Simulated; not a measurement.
Cell and atoms of amorphous Zr₂₀O₄₂Si:

```yaml
crystal:
  lattice:
    - [9.35256, 0.20277, 0.28942]
    - [0.20277, 9.17715, 0.27845]
    - [0.28942, 0.27845, 9.52384]
  atoms:
    - { symbol: Zr, position: [0.86215, 0.00025, 0.34005] }
    - { symbol: Zr, position: [0.73499, 0.54535, 0.47623] }
    - { symbol: Zr, position: [0.96961, 0.33564, 0.27223] }
    - { symbol: Zr, position: [0.59428, 0.48379, 0.16317] }
    - { symbol: Zr, position: [0.24294, 0.75813, 0.26511] }
    - { symbol: Zr, position: [0.03839, 0.74368, 0.55127] }
    - { symbol: Zr, position: [0.21715, 0.05270, 0.49187] }
    - { symbol: Zr, position: [0.47696, 0.56422, 0.78509] }
    - { symbol: Zr, position: [0.03049, 0.18972, 0.97584] }
    - { symbol: Zr, position: [0.32414, 0.24996, 0.73071] }
    - { symbol: Zr, position: [0.96548, 0.35164, 0.66578] }
    - { symbol: Zr, position: [0.61984, 0.22077, 0.51076] }
    - { symbol: Zr, position: [0.89349, 0.71932, 0.18587] }
    - { symbol: Zr, position: [0.35171, 0.14495, 0.15127] }
    - { symbol: Zr, position: [0.64379, 0.89234, 0.67840] }
    - { symbol: Zr, position: [0.08057, 0.56712, 0.91234] }
    - { symbol: Zr, position: [0.57829, 0.83092, 0.03523] }
    - { symbol: Zr, position: [0.25563, 0.88007, 0.87562] }
    - { symbol: Zr, position: [0.32221, 0.42256, 0.40161] }
    - { symbol: Zr, position: [0.65395, 0.19720, 0.90470] }
    - { symbol: O, position: [0.36907, 0.44952, 0.62711] }
    - { symbol: O, position: [0.38256, 0.58022, 0.25072] }
    - { symbol: O, position: [0.73360, 0.93966, 0.88425] }
    - { symbol: O, position: [0.88181, 0.70580, 0.95878] }
    - { symbol: O, position: [0.00762, 0.00748, 0.49835] }
    - { symbol: O, position: [0.08422, 0.78480, 0.78154] }
    - { symbol: O, position: [0.18628, 0.27598, 0.30800] }
    - { symbol: O, position: [0.70080, 0.32896, 0.04614] }
    - { symbol: O, position: [0.63185, 0.70581, 0.20069] }
    - { symbol: O, position: [0.98118, 0.56052, 0.70307] }
    - { symbol: O, position: [0.47640, 0.83246, 0.81807] }
    - { symbol: O, position: [0.79281, 0.21703, 0.36187] }
    - { symbol: O, position: [0.53587, 0.06652, 0.04954] }
    - { symbol: O, position: [0.03796, 0.84653, 0.28427] }
    - { symbol: O, position: [0.14626, 0.25358, 0.58767] }
    - { symbol: O, position: [0.85855, 0.84240, 0.68719] }
    - { symbol: O, position: [0.31573, 0.98907, 0.29936] }
    - { symbol: O, position: [0.87419, 0.21765, 0.83074] }
    - { symbol: O, position: [0.13410, 0.35188, 0.82910] }
    - { symbol: O, position: [0.01340, 0.39848, 0.06329] }
    - { symbol: O, position: [0.40249, 0.20467, 0.49931] }
    - { symbol: O, position: [0.10794, 0.66680, 0.10326] }
    - { symbol: O, position: [0.78882, 0.91515, 0.16933] }
    - { symbol: O, position: [0.57275, 0.43459, 0.40282] }
    - { symbol: O, position: [0.23354, 0.82419, 0.50239] }
    - { symbol: O, position: [0.61243, 0.66918, 0.62803] }
    - { symbol: O, position: [0.47356, 0.34167, 0.86189] }
    - { symbol: O, position: [0.81137, 0.51107, 0.24670] }
    - { symbol: O, position: [0.24891, 0.12272, 0.96428] }
    - { symbol: O, position: [0.56738, 0.60318, 0.97028] }
    - { symbol: O, position: [0.28449, 0.63178, 0.86380] }
    - { symbol: O, position: [0.93367, 0.42811, 0.46560] }
    - { symbol: O, position: [0.57001, 0.11922, 0.71235] }
    - { symbol: O, position: [0.15960, 0.58770, 0.41819] }
    - { symbol: O, position: [0.35124, 0.84425, 0.07070] }
    - { symbol: O, position: [0.01320, 0.97185, 0.92941] }
    - { symbol: O, position: [0.98606, 0.13439, 0.18265] }
    - { symbol: O, position: [0.44850, 0.31291, 0.21156] }
    - { symbol: O, position: [0.67225, 0.99592, 0.48385] }
    - { symbol: O, position: [0.27753, 0.02583, 0.70489] }
    - { symbol: O, position: [0.72168, 0.36799, 0.63142] }
    - { symbol: O, position: [0.84898, 0.73131, 0.42856] }
    - { symbol: Si, position: [0.91143, 0.85723, 0.85235] }
```

Methods: PBE, scalar-relativistic without spin-orbit coupling; r2SCAN, scalar-relativistic without spin-orbit coupling; HSE06, scalar-relativistic without spin-orbit coupling. Neutral PBE cell, which sets geometry, pressure and energy: sampling: a 2×2×2 Γ-centred mesh; Fermi-Dirac width 0.02 eV; no spin polarisation. Exact exchange is cut at the faces of this 9 Å cell, which leaves hybrid gaps a finite-size error.

It comes from a melt-quench run on a machine-learned potential (CHGNet), relaxed afterwards by DFT. O atoms were pushed apart during the dynamics, to hinder bonds among them. The hot cell started wider than the set density and was brought back towards it in steps. It is the lowest in DFT energy of 2 quenches. It is a model cell: composition and starting density were chosen by hand, and all elements were melted together. No dispersion term was used. The quench was far faster than any real one, so the model tends to hold more defects than a real film. One small periodic cell is one sample of the glass; other quenches scatter about these values. The volume was held where the preparation left it and the shape relaxed.

Question: Give the pressure, the energy against reference phases and the spacing of the highest filled and lowest empty levels.

Answer: 
Pressure on a 2×2×2 Γ-centred mesh: -1.18 GPa
Largest force and stress component on that mesh (the relaxation ran on the zone centre alone): 0.10 eV/Å and 1.2 GPa
Energy relative to monoclinic ZrO2 + ZrSiO4 (I4_1/amd) (lowest mix at this level among the phases computed, not always the ambient ones): 0.164 eV/atom
Level gap on a 2×2×2 Γ-centred mesh (PBE): 3.55 eV
Level gap at the zone centre (PBE): 3.67 eV
Level gap at the zone centre (r2SCAN): 4.11 eV
Level gap at the zone centre (HSE06): 5.19 eV
Distance between the nearest levels spread over more than a fifth of the atoms or a third of the atoms of their main element (six at least) (PBE, zone centre): 4.04 eV

Question: At PBE and the zone centre, how localised are the states just below and above the Fermi level (participation number: the atoms over which a state spreads)?

Answer: The highest filled state is spread over 5.4 atoms' worth, largest on O54, with weights by element (charge in smoothed Voronoi cells) O 0.94, Zr 0.06, Si 0.00. The lowest empty state is spread over 19.8 atoms' worth, largest on Zr14, with weights by element (charge in smoothed Voronoi cells) Zr 0.64, O 0.36, Si 0.00.

At PBE the levels at the filled edge of the gap are localised (band-tail or defect states), and the nearest spread-out levels lie 4.0 eV apart at the zone centre.

Neighbours within Zr-Zr 3.41 Å, Zr-O 2.74 Å, Zr-Si 2.93 Å, O-O 1.58 Å, O-Si 2.12 Å, Si-Si 2.60 Å count as bonded. Two cations that share two anions don't count as bonded, nor two that share one unless they lie closer than Zr-Zr 3.32 Å, Zr-Si 2.85 Å, Si-Si 2.38 Å.

Added carriers, by PBE, scalar-relativistic without spin-orbit coupling on the zone centre alone. Charged cells keep the cell fixed and stand in a uniform background, with no image correction, at a width of 0.01 eV; where the count is odd the moment is locked at 1 μB, unless the neutral cell bore moments. Each starts from the undistorted neutral geometry alone. PBE's self-interaction favours spread-out carriers, so it can miss traps that a hybrid finds.

Question: What happens at PBE when the cell takes an extra electron and the atoms relax?

Answer: Relaxation lowers the charged cell by 0.33 eV. The largest moves are O49 0.29 Å, O60 0.21 Å, O58 0.20 Å, Zr14 0.18 Å. The level that holds the added charge spreads over 5.0 atoms' worth, most on Zr14 (weight 0.39): a localised (trapped) carrier, which neighbours of that atom can share. No bond crosses its cut-off with a change of over 0.15 Å (metal-metal contacts aside). Made neutral again at that geometry, the cell lies +0.73 eV from the neutral start.

Question: What happens at PBE when the cell takes a hole and the atoms relax?

Answer: Relaxation lowers the charged cell by 0.38 eV. The largest moves are O54 0.21 Å, O52 0.18 Å, O22 0.16 Å, O45 0.16 Å. The level that was emptied spreads over 3.4 atoms' worth, most on O54 (weight 0.48): a localised (trapped) carrier, which neighbours of that atom can share. No bond crosses its cut-off with a change of over 0.15 Å (metal-metal contacts aside). Made neutral again at that geometry, the cell lies +0.91 eV from the neutral start.
